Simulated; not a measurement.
H interstitial in zinc-blende BAs. Calculation: PBE, PAW (plane waves to 420 eV).

Input file:

Input:
```yaml
crystal:
  lattice:
    - [9.618975, 0.0, 0.0]
    - [0.0, 0.0, -9.618975]
    - [0.0, 9.618975, 0.0]
  atoms:
    - { symbol: B, position: [-0.0049398911, 0.0035944147, -0.0012594431] }
    - { symbol: B, position: [0.0036578726, 0.2496380291, 0.2550395915] }
    - { symbol: B, position: [0.2533110115, -0.0003029067, 0.2447223122] }
    - { symbol: B, position: [0.2445735803, 0.2528603048, -0.0011318848] }
    - { symbol: As, position: [0.1306499397, 0.1226418133, 0.3761940162] }
    - { symbol: As, position: [0.1193307788, 0.3773376024, 0.126141965] }
    - { symbol: As, position: [0.3744722707, 0.1307174142, 0.1225625393] }
    - { symbol: As, position: [0.3746479824, 0.3757638815, 0.3745901089] }
    - { symbol: B, position: [0.0047865816, -0.0038865172, 0.5009445414] }
    - { symbol: B, position: [-0.0043025805, 0.2508208532, 0.7544410065] }
    - { symbol: B, position: [0.2504918816, 0.0061120295, 0.7511444148] }
    - { symbol: B, position: [0.2547846385, 0.2502719243, 0.4960072779] }
    - { symbol: As, position: [0.1222615656, 0.1203934513, 0.8718079436] }
    - { symbol: As, position: [0.1243327336, 0.3756552019, 0.6249698659] }
    - { symbol: As, position: [0.3742828991, 0.1254874422, 0.62464842] }
    - { symbol: As, position: [0.3759217728, 0.3748793164, 0.874894111] }
    - { symbol: B, position: [0.0040887357, 0.4966107529, 0.0032716634] }
    - { symbol: B, position: [-0.0023040234, 0.7490408, 0.2442833621] }
    - { symbol: B, position: [0.249729363, 0.4952410825, 0.245976569] }
    - { symbol: B, position: [0.2443535287, 0.7524758021, 0.0009467332] }
    - { symbol: As, position: [0.1245925939, 0.6258254786, 0.3751674737] }
    - { symbol: As, position: [0.1225815525, 0.8698699461, 0.1275965741] }
    - { symbol: As, position: [0.3748833562, 0.6244992898, 0.1242182547] }
    - { symbol: As, position: [0.3754840451, 0.8742754487, 0.3746591659] }
    - { symbol: B, position: [0.0003054024, 0.4994400862, 0.4993154066] }
    - { symbol: B, position: [-0.0004485192, 0.749798526, 0.7507960407] }
    - { symbol: B, position: [0.2502461783, 0.4994803818, 0.7507381295] }
    - { symbol: B, position: [0.2498068566, 0.7491067983, 0.5002008193] }
    - { symbol: As, position: [0.1248901135, 0.6255134558, 0.8757744225] }
    - { symbol: As, position: [0.1243837413, 0.8748505928, 0.6256880006] }
    - { symbol: As, position: [0.3755813189, 0.6246512305, 0.62564488] }
    - { symbol: As, position: [0.3752811593, 0.8744527008, 0.8757048795] }
    - { symbol: B, position: [0.505931647, 0.0009612936, -0.0016733248] }
    - { symbol: B, position: [0.4989798543, 0.252610059, 0.2555727402] }
    - { symbol: B, position: [0.7522516899, -0.0043494505, 0.2461372664] }
    - { symbol: B, position: [0.7528468107, 0.2530470821, 0.0046389112] }
    - { symbol: As, position: [0.6248369931, 0.124117093, 0.3752633365] }
    - { symbol: As, position: [0.6244243377, 0.3743226144, 0.1247081031] }
    - { symbol: As, position: [0.875104301, 0.122107187, 0.1194746681] }
    - { symbol: As, position: [0.8749460082, 0.3752736183, 0.3741068819] }
    - { symbol: B, position: [0.5006796304, -0.0006354203, 0.5000989227] }
    - { symbol: B, position: [0.4998781715, 0.2496051813, 0.7491605251] }
    - { symbol: B, position: [0.7499096137, 0.0009294098, 0.749941094] }
    - { symbol: B, position: [0.7503031021, 0.2491252232, 0.4998645866] }
    - { symbol: As, position: [0.6244234122, 0.1254505065, 0.8755831231] }
    - { symbol: As, position: [0.6244016868, 0.3750809032, 0.6257147854] }
    - { symbol: As, position: [0.87497528, 0.1241184362, 0.625312532] }
    - { symbol: As, position: [0.87578914, 0.3750989196, 0.8754928641] }
    - { symbol: B, position: [0.5004900067, 0.5007906769, 0.0001008243] }
    - { symbol: B, position: [0.4997469172, 0.7491926968, 0.2496004344] }
    - { symbol: B, position: [0.7492683269, 0.4996570459, 0.2495283231] }
    - { symbol: B, position: [0.7497788569, 0.7507962603, -0.0004387566] }
    - { symbol: As, position: [0.6243368942, 0.6250034803, 0.3756600914] }
    - { symbol: As, position: [0.6253752504, 0.8747877644, 0.1258304127] }
    - { symbol: As, position: [0.8756781472, 0.6249128967, 0.1256387265] }
    - { symbol: As, position: [0.8742423666, 0.874639358, 0.3754139698] }
    - { symbol: B, position: [0.5007141609, 0.4994746377, 0.5002990163] }
    - { symbol: B, position: [0.5002748954, 0.7508911438, 0.7499242551] }
    - { symbol: B, position: [0.7497404677, 0.5005012485, 0.7507462138] }
    - { symbol: B, position: [0.7493585043, 0.7493337738, 0.5001416616] }
    - { symbol: As, position: [0.6250734448, 0.6256777685, 0.8743591585] }
    - { symbol: As, position: [0.6248909709, 0.8755055607, 0.6242202801] }
    - { symbol: As, position: [0.874969169, 0.6257388516, 0.6255732276] }
    - { symbol: As, position: [0.8740648637, 0.8750093, 0.8750295938] }
    - { symbol: H, position: [0.1309108582, 0.1263476412, 0.1235322957] }
  host:
    repeats: [2, 2, 2]
    atoms:
      - { symbol: B, position: [0.0, 0.0, 0.0] }
      - { symbol: B, position: [0.0, 0.5, 0.5] }
      - { symbol: B, position: [0.5, 0.0, 0.5] }
      - { symbol: B, position: [0.5, 0.5, 0.0] }
      - { symbol: As, position: [0.25, 0.25, 0.75] }
      - { symbol: As, position: [0.25, 0.75, 0.25] }
      - { symbol: As, position: [0.75, 0.25, 0.25] }
      - { symbol: As, position: [0.75, 0.75, 0.75] }
basis:
  ecutwfc: 420
  ecutrho_ratio: 4
  xc_grid: 2
kpoints:
  mp_grid: { grid: [2, 2, 2], shift: [0.5, 0.5, 0.5] }
hamiltonian:
  xc: pbe
  dispersion: none
  pseudopotentials: { kind: paw }
total_charge: 1
scf:
  n_extra_bands: 23
  occupations: { method: fermi_dirac, width: 0.01 }
relax:
  f_tol: 0.02
  max_steps: 90
checkpoint:
  write: qp1m0.run
  write_every: 1000
output:
  forces: true
  charged_corrections:
    epsilon: 9.86
    static_epsilon: 9.94
    defect_position: [0.125, 0.125, 0.125]
```

Program output, shortened and rounded:

```
Relaxation: its limit of steps is 90 (relax.max_steps)
WARN dft: RAYON_NUM_THREADS=4 ignored (pool sized by the plan → 4); use --threads N
Pseudopotentials: kind: paw
Pseudopotential: B, paw, valence charge 3
Pseudopotential: As, paw, valence charge 15
Pseudopotential: H, paw, valence charge 1
Functional definition: PBE
Crystal: 65 atoms, lattice volume = 889.993 Å³
Basis set: ecut = 420 eV, 17365 PW (Γ), exchange–correlation on 144×144×144 points (8 copies of the dense FFT grid, shifted against one another)
Bands: 311, of which v1, the nominal top of the filled ones, is band 288 counted from 1 (287 counted from 0)
Symmetry: 1 space group operations
Space group: P1 (ITA 1), of the structure as read, at distance tolerance 9.6e-5 Å
k-points: 4 of 8 (time reversal used)
Initial density: superposition of atomic densities (neutral atoms scaled as one to the charged cell's electrons …
Initial wavefunctions: pseudopotential atomic-orbital guess
Eigensolver: davidson
Functional: x = pbe(κ = 0.804, μ = 0.219515), c = pbe(β = 0.066725)
SCF iter   1: F=—  HF=-160410.585471 eV  |F-HF|=—  |Δ(HF+E_count)|=         —  Δρ=1.05e-2  dr2=1.64e0  ethr=1.77e-3  ⟨swp⟩=6.0  Hψ=4953  notcnv=0  defer=8
all-band conjugate gradients solve this SCF's bands
preconditioner: auto → Resta (q_TF=auto, 2.537 Å⁻¹)
SCF iter   2: F=—  HF=-160410.201662 eV  |F-HF|=—  |Δ(HF+E_count)|=   3.84e-1  Δρ=3.68e-3  dr2=1.44e-1  ethr=2.85e-4  ⟨swp⟩=3.0  Hψ=1976  notcnv=0  defer=64
SCF iter   3: F=—  HF=-160410.246516 eV  |F-HF|=—  |Δ(HF+E_count)|=   4.49e-2  Δρ=1.29e-2  dr2=3.23e0  ethr=2.51e-5  ⟨swp⟩=3.0  Hψ=1596  notcnv=0  defer=64
SCF iter   4: F=—  HF=-160410.186650 eV  |F-HF|=—  |Δ(HF+E_count)|=   5.99e-2  Δρ=3.55e-3  dr2=2.09e-1  ethr=2.51e-5  ⟨swp⟩=3.0  Hψ=1608  notcnv=0  defer=64
SCF iter   5: F=—  HF=-160410.172946 eV  |F-HF|=—  |Δ(HF+E_count)|=   1.37e-2  Δρ=2.52e-3  dr2=1.21e-1  ethr=2.51e-5  ⟨swp⟩=2.0  Hψ=1204  notcnv=0  defer=64
SCF iter   6: F=—  HF=-160410.167494 eV  |F-HF|=—  |Δ(HF+E_count)|=   5.45e-3  Δρ=1.39e-3  dr2=3.75e-2  ethr=2.09e-5  ⟨swp⟩=1.0  Hψ=1180  notcnv=0  defer=64
SCF iter   7: F=—  HF=-160410.166178 eV  |F-HF|=—  |Δ(HF+E_count)|=   1.32e-3  Δρ=5.56e-4  dr2=5.90e-3  ethr=6.51e-6  ⟨swp⟩=1.0  Hψ=1180  notcnv=0  defer=64
SCF iter   8: F=—  HF=-160410.166298 eV  |F-HF|=—  |Δ(HF+E_count)|=   1.20e-4  Δρ=6.80e-5  dr2=9.53e-5  ethr=1.02e-6  ⟨swp⟩=1.2  Hψ=1245  notcnv=0  defer=64
[...]
relax step   2: F+E_penalty+E_count = -160410.80514136 eV  Δ(F+E_penalty+E_count) = -6.389e-1 eV  max|allowed force component| = 8.603e-1 eV/Å  Δτ_max = 0.1949 Å  (6 SCF iters, dr2 threshold 1.00e-4 eV, accepted)
relax step   3: F+E_penalty+E_count = -160411.16746075 eV  Δ(F+E_penalty+E_count) = -3.623e-1 eV  max|allowed force component| = 1.174e0 eV/Å  Δτ_max = 0.1951 Å  (5 SCF iters, dr2 threshold 4.63e-5 eV, accepted)
relax step   4: F+E_penalty+E_count = -160411.56258070 eV  Δ(F+E_penalty+E_count) = -3.951e-1 eV  max|allowed force component| = 9.802e-1 eV/Å  Δτ_max = 0.1937 Å  (5 SCF iters, dr2 threshold 1.00e-4 eV, accepted)
relax step   5: F+E_penalty+E_count = -160411.87878433 eV  Δ(F+E_penalty+E_count) = -3.162e-1 eV  max|allowed force component| = 7.707e-1 eV/Å  Δτ_max = 0.1954 Å  (5 SCF iters, dr2 threshold 1.00e-4 eV, accepted)
relax step   6: F+E_penalty+E_count = -160412.09831090 eV  Δ(F+E_penalty+E_count) = -2.195e-1 eV  max|allowed force component| = 5.833e-1 eV/Å  Δτ_max = 0.2000 Å  (5 SCF iters, dr2 threshold 1.00e-4 eV, accepted)
relax step   7: F+E_penalty+E_count = -160412.23049979 eV  Δ(F+E_penalty+E_count) = -1.322e-1 eV  max|allowed force component| = 5.678e-1 eV/Å  Δτ_max = 0.2000 Å  (5 SCF iters, dr2 threshold 1.00e-4 eV, accepted)
relax step   8: F+E_penalty+E_count = -160412.29376638 eV  Δ(F+E_penalty+E_count) = -6.327e-2 eV  max|allowed force component| = 3.827e-1 eV/Å  Δτ_max = 0.1950 Å  (4 SCF iters, dr2 threshold 1.00e-4 eV, accepted)
relax step   9: F+E_penalty+E_count = -160412.31465532 eV  Δ(F+E_penalty+E_count) = -2.089e-2 eV  max|allowed force component| = 1.325e-1 eV/Å  Δτ_max = 0.0648 Å  (4 SCF iters, dr2 threshold 6.65e-5 eV, accepted)
relax step  10: F+E_penalty+E_count = -160412.32271516 eV  Δ(F+E_penalty+E_count) = -8.060e-3 eV  max|allowed force component| = 1.088e-1 eV/Å  Δτ_max = 0.2000 Å  (6 SCF iters, dr2 threshold 2.11e-6 eV, accepted)
relax step  11: F+E_penalty+E_count = -160412.32370821 eV  Δ(F+E_penalty+E_count) = -9.930e-4 eV  max|allowed force component| = 6.856e-2 eV/Å  Δτ_max = 0.0584 Å  (5 SCF iters, dr2 threshold 1.42e-6 eV, accepted)
relax step  12: F+E_penalty+E_count = -160412.32633227 eV  Δ(F+E_penalty+E_count) = -2.624e-3 eV  max|allowed force component| = 9.308e-3 eV/Å  Δτ_max = 0.0171 Å  (4 SCF iters, dr2 threshold 1.87e-6 eV, accepted)
relax step  13: F+E_penalty+E_count = -160412.32633239 eV  Δ(F+E_penalty+E_count) = -1.225e-7 eV  max|allowed force component| = 9.300e-3 eV/Å  Δτ_max = 0.0000 Å  (3 SCF iters, accepted)
NSCF: frozen V_eff on 4 k-points
the band table was solved once a step of the walk had ended and its energy, with any forces and stress, was formed, with the checks that follow a solve (4131 …
SCF converged after 3 iterations
Stability not checked: this state was not tested for a lower state beside it, because too few of the mixer's solves of this state at the end of the SCF gave a …
Free energy (F): -160412.326332 eV
Harris-Foulkes:  -160412.326332 eV  (|F-HF|=1.24e-8)
Internal energy: -160412.326332 eV  (E = F + TS)
E sigma→0 (E₀):  -160412.326332 eV
Fermi energy:    10.871854 eV
--- Per-component energies (eV) ---
  E_band       = -6887.919716
  E_kinetic    = 4843.753405
  E_local      = -54843.845014  (includes V_loc(G=0)·N_el)
  E_nonlocal   = -21048.047649
  E_hartree    = 30326.682278
  E_xc         = -3556.373383
  E_vxc        = -3752.686240  (∫ρ·V_xc dr)
  E_paw        = -61290.290204  (= ΣΔE_a)
  E_vpaw       = 7259.539024  (= ΣTr[D̂ρ^β])
  E_aug_tail   = -0.001166  (compensation charges beyond the density's cutoff)
  E_ewald      = -54844.204600
  E_smearing   = -0.000000  (= −TS)
  E_closure    = 0.000000  (closes the sum)
  E_deformation_potential = 17.060084  (in the stress; not in F)
  Σ components = -160412.326332   (vs F -160412.326332, Δ=0.00e0)
  [band-id]    e_kinetic+e_local+e_nonlocal+2·e_hartree+e_vxc+e_vpaw+e_augmentation_tail = -6887.923085   (vs E_band -6887.919716, Δ=-3.37e-3)
--- Forces (eV/Å), atoms counted from 1 ---
  atom   1  B     -0.00021335     0.00034252     0.00066451
  atom   2  B      0.00013900     0.00144624    -0.00021853
  atom   3  B     -0.00019474     0.00434263     0.00368280
  atom   4  B      0.00054005    -0.00452415    -0.00550987
  atom   5  As    -0.00122889    -0.00112039     0.00357582
  atom   6  As    -0.00226106     0.00158618     0.00027864
  atom   7  As    -0.00929937    -0.00549742    -0.00425076
  atom   8  As     0.00373494     0.00042696    -0.00122697
  atom   9  B      0.00086567    -0.00087028    -0.00242156
  atom  10  B      0.00181441     0.00071861    -0.00125782
  atom  11  B      0.00101963    -0.00212253     0.00058395
  atom  12  B     -0.00022339    -0.00027635    -0.00092055
  atom  13  As    -0.00145294     0.00090815     0.00217066
  atom  14  As     0.00026458     0.00112945     0.00016610
  atom  15  As     0.00063846     0.00175228    -0.00050615
  atom  16  As     0.00448753     0.00088106     0.00148854
  atom  17  B      0.00372720    -0.00022288     0.00260694
  atom  18  B     -0.00014131    -0.00254552    -0.00089166
  atom  19  B      0.00081145     0.00069271    -0.00247403
  atom  20  B     -0.00060267    -0.00056779     0.00005414
  atom  21  As     0.00074745     0.00020498     0.00023747
  atom  22  As     0.00021831     0.00309157    -0.00102456
  atom  23  As     0.00049433    -0.00052870     0.00196672
  atom  24  As     0.00250489    -0.00667990    -0.00602923
  atom  25  B     -0.00018988    -0.00130736    -0.00040371
  atom  26  B      0.00018490     0.00003591    -0.00180909
  atom  27  B     -0.00144600     0.00432598     0.00412778
  atom  28  B      0.00219850     0.00040813     0.00004906
  atom  29  As     0.00007987    -0.00017144     0.00120382
  atom  30  As    -0.00008922    -0.00021497     0.00031561
  atom  31  As     0.00019680    -0.00291360    -0.00267391
  atom  32  As     0.00322701    -0.00133278    -0.00021324
  atom  33  B     -0.00012745    -0.00083902    -0.00085927
  atom  34  B     -0.00082945    -0.00035431    -0.00189646
  atom  35  B     -0.00261183    -0.00113567    -0.00081009
  atom  36  B      0.00008957     0.00006534    -0.00085322
  atom  37  As     0.00244462     0.00142914     0.00428068
  atom  38  As    -0.00066889     0.00359935    -0.00078361
  atom  39  As     0.00048512    -0.00172978    -0.00113681
  atom  40  As    -0.00165114    -0.00004123     0.00034589
  atom  41  B     -0.00275704    -0.00235249     0.00013280
  atom  42  B      0.00034351    -0.00224373    -0.00030314
  atom  43  B      0.00035626     0.00079902    -0.00311815
  atom  44  B     -0.00256531    -0.00088679    -0.00077974
  atom  45  As    -0.00146534    -0.00166007     0.00453034
  atom  46  As     0.00071679    -0.00053907     0.00090375
  atom  47  As    -0.00073540     0.00031408     0.00199176
  atom  48  As    -0.00033414     0.00029309     0.00042864
  atom  49  B      0.00010831     0.00005027    -0.00249764
  atom  50  B     -0.00267939     0.00025945    -0.00302396
  atom  51  B      0.00024492    -0.00298643     0.00024957
  atom  52  B     -0.00235039    -0.00041552    -0.00103933
  atom  53  As    -0.00004670     0.00243485     0.00246527
  atom  54  As     0.00278119     0.00399352     0.00187978
  atom  55  As    -0.00168837     0.00200146    -0.00055612
  atom  56  As     0.00301869     0.00122810     0.00160117
  atom  57  B     -0.00264635    -0.00099723    -0.00010908
  atom  58  B     -0.00224035    -0.00029203    -0.00109978
  atom  59  B     -0.00049240    -0.00002916    -0.00021841
  atom  60  B     -0.00003226    -0.00127846    -0.00072031
  atom  61  As     0.00095856     0.00096815    -0.00010717
  atom  62  As    -0.00076722     0.00272193     0.00235517
  atom  63  As    -0.00035206     0.00096035     0.00126146
  atom  64  As    -0.00172576    -0.00021258     0.00070490
  atom  65  H      0.00668308     0.00550119     0.00546525
  max |Σ_I F_I| component: 2.51e-5 eV/Å
--- Charged-cell corrections in eV (Makov–Payne, q = +1.000 e, ε = 9.940) ---
  F (periodic)     = -160412.326332  (uncorrected; the corrections below are reported, never added to it)
  E_corr1          = +0.213654  (monopole, q²α_M/2εL)
  F Makov-Payne    = -160412.112678  (F + E_corr1; no measured alignment; for a localised charge, not one spread in a band: unchecked)
  no potential alignment in this run, which stands beside a crystal …
--- Band table (eV) ---
--- Relaxed structure (13 steps of the walk, 13 accepted, 0 SCFs on fresh bases) ---
  F+E_penalty+E_count = -160412.32633239 eV   max|allowed force component| = 9.300e-3 eV/Å
  atoms:
    - { symbol: B, position: [-0.002055, 0.000150, 0.000907] }
    - { symbol: B, position: [-0.002049, 0.248973, 0.249752] }
    - { symbol: B, position: [0.248691, -0.007056, 0.256957] }
    - { symbol: B, position: [0.227226, 0.268313, -0.018435] }
    - { symbol: As, position: [0.123769, 0.124624, 0.375824] }
    - { symbol: As, position: [0.116544, 0.380623, 0.125021] }
    - { symbol: As, position: [0.397138, 0.101102, 0.148820] }
    - { symbol: As, position: [0.371682, 0.374047, 0.375989] }
    - { symbol: B, position: [-0.001870, -0.000594, 0.500328] }
    - { symbol: B, position: [-0.006124, 0.250905, 0.746774] }
    - { symbol: B, position: [0.247717, 3.11017e-05, 0.750343] }
    - { symbol: B, position: [0.247771, 0.249149, 0.500986] }
    - { symbol: As, position: [0.116479, 0.124891, 0.869201] }
    - { symbol: As, position: [0.122093, 0.374865, 0.624579] }
    - { symbol: As, position: [0.372798, 0.124104, 0.625712] }
    - { symbol: As, position: [0.373313, 0.377160, 0.872731] }
    - { symbol: B, position: [-0.006089, 0.503093, -0.000993] }
    - { symbol: B, position: [-0.001865, 0.749576, 0.250489] }
    - { symbol: B, position: [0.247721, 0.499554, 0.249871] }
    - { symbol: B, position: [0.247774, 0.748918, 0.000752] }
    - { symbol: As, position: [0.122585, 0.624123, 0.375540] }
    - { symbol: As, position: [0.123764, 0.874086, 0.125270] }
    - { symbol: As, position: [0.372798, 0.624186, 0.125793] }
    - { symbol: As, position: [0.375008, 0.869161, 0.380737] }
    - { symbol: B, position: [-0.002575, 0.499614, 0.500108] }
    - { symbol: B, position: [-0.002574, 0.749780, 0.750287] }
    - { symbol: B, position: [0.246736, 0.500606, 0.749294] }
    - { symbol: B, position: [0.246745, 0.747378, 0.502515] }
    - { symbol: As, position: [0.122100, 0.625314, 0.875043] }
    - { symbol: As, position: [0.122589, 0.874351, 0.625779] }
    - { symbol: As, position: [0.372548, 0.623996, 0.625908] }
    - { symbol: As, position: [0.371688, 0.873921, 0.875872] }
    - { symbol: B, position: [0.502202, -0.005022, -0.000981] }
    - { symbol: B, position: [0.502175, 0.250921, 0.254898] }
    - { symbol: B, position: [0.749570, -0.001367, 0.251264] }
    - { symbol: B, position: [0.748083, 0.249313, 0.000585] }
    - { symbol: As, position: [0.626008, 0.122066, 0.378955] }
    - { symbol: As, position: [0.623670, 0.374285, 0.125157] }
    - { symbol: As, position: [0.872950, 0.124335, 0.125564] }
    - { symbol: As, position: [0.873140, 0.374042, 0.375553] }
    - { symbol: B, position: [0.498574, -0.001829, 0.502726] }
    - { symbol: B, position: [0.497343, 0.248443, 0.750671] }
    - { symbol: B, position: [0.748121, -0.000889, 0.750895] }
    - { symbol: B, position: [0.748149, 0.250134, 0.501191] }
    - { symbol: As, position: [0.623671, 0.124736, 0.875633] }
    - { symbol: As, position: [0.622252, 0.374163, 0.625805] }
    - { symbol: As, position: [0.871557, 0.124072, 0.624218] }
    - { symbol: As, position: [0.871184, 0.375238, 0.874665] }
    - { symbol: B, position: [0.497341, 0.499231, 0.001444] }
    - { symbol: B, position: [0.498579, 0.747163, 0.251729] }
    - { symbol: B, position: [0.748129, 0.499002, 0.250788] }
    - { symbol: B, position: [0.748167, 0.748684, -0.000234] }
    - { symbol: As, position: [0.623539, 0.622902, 0.376483] }
    - { symbol: As, position: [0.626031, 0.870919, 0.127835] }
    - { symbol: As, position: [0.871587, 0.625656, 0.125824] }
    - { symbol: As, position: [0.873821, 0.873678, 0.376224] }
    - { symbol: B, position: [0.497375, 0.498841, 0.500740] }
    - { symbol: B, position: [0.497368, 0.749171, 0.751061] }
    - { symbol: B, position: [0.746710, 0.499782, 0.750117] }
    - { symbol: B, position: [0.747996, 0.749008, 0.500895] }
    - { symbol: As, position: [0.622250, 0.624099, 0.875730] }
    - { symbol: As, position: [0.623537, 0.873420, 0.626993] }
    - { symbol: As, position: [0.872665, 0.624282, 0.625617] }
    - { symbol: As, position: [0.873137, 0.874342, 0.875853] }
    - { symbol: H, position: [0.271356, 0.180477, 0.068607] }
```
